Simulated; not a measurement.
Results of PBE-D3(BJ) (plane waves, PAW) for wurtzite ZnTe (metastable phase).

Numerical settings: plane-wave cutoff 520 eV, 12×12×6 k mesh (along the axes of the cell as run), Fermi–Dirac smearing 0.01 eV, scalar-relativistic PAW data made under PBE.

Shape and atoms are relaxed at each volume.

The direct gap at Γ against volume; x = 100 ln(V/28.174 Å³). One gap is withheld.

```
V (Å³/atom)      x  gap (eV)
-----------  -----  --------
27.047       -4.08         ?
27.610       -2.02     1.411
28.174        0.00     1.315
28.737        1.98     1.223
29.301        3.92     1.134
```

Fit a straight line to the rows shown, give the volume deformation potential and predict the withheld gap.

Means of the 4 rows: x̄ = 0.970, ȳ = 1.2708 eV. Σ(x − x̄)(y − ȳ) = -0.9139 and Σ(x − x̄)² = 19.604, so the slope is -0.0466 eV per unit of x, and dE_g/d ln V = -4.7 eV. At x = -4.08: 1.2708 + (-0.0466) × (-4.08 − (0.970)) = 1.506 eV. The run gives 1.510 eV, 0.004 eV above the line.

Spin–orbit coupling is not included; with these elements it can move the gap by several tenths of an eV or more.

Note: the bulk modulus comes from volumes at which shape and atoms were relaxed.

The program is a first-principles code.
